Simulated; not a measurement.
F on the 1x1 (101) (indexed on the two-atom tetragonal cell) surface of TiAl (cut with top plane Al + Ti), one in a 1x1 cell, energies for each (14.0 Å²). Energies are against ½ F2(g), without zero-point or thermal terms; each row is named by its start.

Method: PBE (plane waves to 420 eV, PAW).

Model: slab of 8 host atoms (4 Al, 4 Ti), 7.1 Å thick at the start under the adsorbate (thin: gaps and levels are the slab's own), 10x6x1 mesh, Fermi-Dirac 0.1 eV, dipole correction, 4 atoms held, the rest relaxed; each run with such symmetry as its start has; no spin, no spin-orbit, no U, no dispersion correction.

A negative adsorption energy means that the adsorbate is more stable on the surface than in its reference. Heights count from the host atoms within 0.3 Å of the top one.

| starting site | E_ads (eV) | height (Å) | nearest host atom (Å) | bonded to | Δ work function (eV) | lateral drift (Å) |
|---|---|---|---|---|---|---|
| top Al | -4.79 | 1.25 | Al 2.00 | Al + Ti | 0.06 | 1.5 |
| top Ti | -4.28 | 1.80 | Ti 1.78 | Ti | 1.68 | 0.6 |
| hollow Al-Ti-Ti over Al at depth 2.4 Å | -4.57 | 1.15 | Al 1.89 | Al + Ti | -0.15 | 0.5 |
| hollow Al-Ti-Ti over Al at depth 4.7 Å | -4.79 | 1.25 | Al 2.00 | Al + Ti | 0.06 | 0.1 |
